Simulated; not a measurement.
Here is the system:

Host crystal: alpha quartz, with a band gap (PBE, scalar-relativistic without spin-orbit coupling).

End structure of HCl on the (10-10) surface of alpha quartz (every outer O closed by H; a constructed slab, bottom: O), one in a cell of 28 Å², started at the site 'over O at depth 0.9 Å':

```xyz
29
Lattice="5.0211 0.0000 0.0000 0.0000 5.5095 0.0000 0.0000 0.0000 32.0000" Properties=species:S:1:pos:R:3 pbc="T T T"
O      3.6766     2.3933    10.6476
O      0.9476     0.9615    10.8405
Si     4.8802     1.8713    11.6532
O      0.6630     3.1059    12.3566
O      4.0082     1.0253    12.7342
O      2.7141     4.3718    13.4805
Si     1.2565     3.6999    13.7481
Si     3.8063    -0.0235    13.9571
O      0.2152     4.8083    14.3230
O      1.3933     2.5059    14.8454
O      3.2881     0.7153    15.3070
Si     2.3849     1.8885    15.9674
O      3.3654     3.0473    16.5441
O      1.4844     1.2861    17.1748
O      0.2942     4.4578    17.5245
Si     3.8980     3.7581    17.9026
Si     1.3351     0.0138    18.1771
O      2.7921     4.8414    18.4239
O      4.1334     2.6738    19.0837
O      0.7003     0.5341    19.5812
Si     4.9330     1.8191    20.2065
O      1.0755     2.7482    20.9305
O      3.7206     1.3993    21.2271
H      3.9343     2.9660     9.9124
H      1.8494     1.3384    10.8020
H      1.9414     2.3018    21.0811
H      3.9727     0.7628    21.9286
Cl     0.5217     4.8909    22.9577
H      0.7741     3.9510    22.0329
```

Model: 29-atom slab, 12.2 Å thick at the start with caps and adatoms under the adsorbate (thin: gaps and levels are the slab's own), 4x4x1 mesh, Fermi-Dirac 0.01 eV, dipole correction, 13 atoms held, the rest relaxed; no symmetry held; no spin, no spin-orbit, no U. At the end no host atom lies within bonding distance. In D3-corrected PBE it is, or lies within 0.03 eV of, the lowest of the starts that converged.

A negative adsorption energy means that the adsorbate is more stable on the surface than in its reference.

Q: Estimate the change of the step from the bottom to the top vacuum level, against the clean slab that PBE with D3(BJ) dispersion returns for this input.

A: 1.38 eV

Q: What is the computed highest filled level below the top vacuum level (PBE with D3(BJ) dispersion)?

A: 8.19 eV

Q: What is the computed adsorption energy against HCl(g) (PBE with D3(BJ) dispersion)?

A: -0.60 eV

Q: What is the computed gap of the slab on its k-mesh (PBE with D3(BJ) dispersion)?

A: 5.27 eV
